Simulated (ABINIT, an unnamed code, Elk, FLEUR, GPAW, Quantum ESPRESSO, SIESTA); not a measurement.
# FeCo (Pm-3m, 2 atoms in the cell) computed with different codes at matched settings

Self-consistent single point, at a second geometry (lattice scaled by 0.98). First geometry:

```xyz
2
Lattice="2.7868 0.0000 0.0000 0.0000 2.7868 0.0000 0.0000 0.0000 2.7868" Properties=species:S:1:pos:R:3 pbc="T T T"
Fe     0.0000     0.0000     0.0000
Co     1.3934     1.3934     1.3934
```
Moments meant for the start (each program seeds them in its own way; μB, in the order of the atoms Fe Co): 4.0 3.0.

Shared settings, as the unnamed code writes them: kpoints.mp_grid.grid = 16 16 16; scf.occupations.method = gaussian; scf.occupations.width = 0.0037 Ry. Potentials and cutoffs stand in the table.

```tsv
code	model	ΔF from the first geometry (meV/atom)	pressure (GPa)	size of the net moment (μB/atom)	cutoff
ABINIT	PBE, norm-conserving pseudopotentials (PseudoDojo nc-sr-05 PBE standard)	90.5	31.97	2.20	1306 eV
unnamed code	PBE, PAW files	87.0	30.96	2.18	default
GPAW	PBE, GPAW PAW datasets PBE (gpaw-data 1.0.1)	97.9	33.76	2.18	800 eV
SIESTA	GGA PBE, numerical atomic orbitals DZP, PseudoDojo PBE standard norm-conserving potentials (rewritten from UPF to PSML)	61.9	24.41	2.20	grid 350 Ry
FLEUR	PBE, all-electron FLAPW (FLEUR), scalar-relativistic valence	–	–	2.18	Kmax 4 1/bohr
Elk	PBE, all-electron FP-LAPW, Elk's shipped species files, APW+lo basis with extra local orbitals	–	–	2.17	rgkmax 7.5
Quantum ESPRESSO	PBE, PSlibrary PAW (PBE) pseudopotentials	89.4	31.64	2.17	55 Ry
```

For GPAW (by 0.6 GPa) the energy change implies a higher mean pressure, against the two pressures, than for the other programs: a sign of finite-basis (Pulay) stress.

A dash marks a value that a program does not give, or that is left out as unsure.

On the unnamed code's run: the magnetic order is the one reached from the typed start; others were not searched systematically.

The spread over the programs that give each value: ΔF from the first geometry within 36.0 meV/atom; pressure within 9.35 GPa; size of the net moment within 0.03 μB/atom.

SIESTA uses small atom-centred bases, whose incompleteness enters pressures, forces and empty levels differently from a plane-wave cutoff. FLEUR and Elk treat all electrons, but the usual bases taken here (sphere radii, linearisation, local orbitals, empty states) were not tested for convergence, so the values are no reference for the others. The unnamed code's pressure is given at a fixed set of plane waves, as the other plane-wave codes print theirs; with its correction for the finite basis it is 31.27 GPa (the shift of 0.30 GPa shows how far the cutoff is from converged). In the pressure, GPAW (by 1.96) and SIESTA (by 7.39) lie more than 1 GPa from the median of the plane-wave programs.

The starting cell comes from a database of computed structures (which also holds hypothetical and non-ambient phases and stackings), without a prior relaxation at this level. Its lattice was rescaled by a random factor within 2.5 % of one. For this run, on top of that: lattice scaled by 0.98.

Keys are those of the unnamed code.
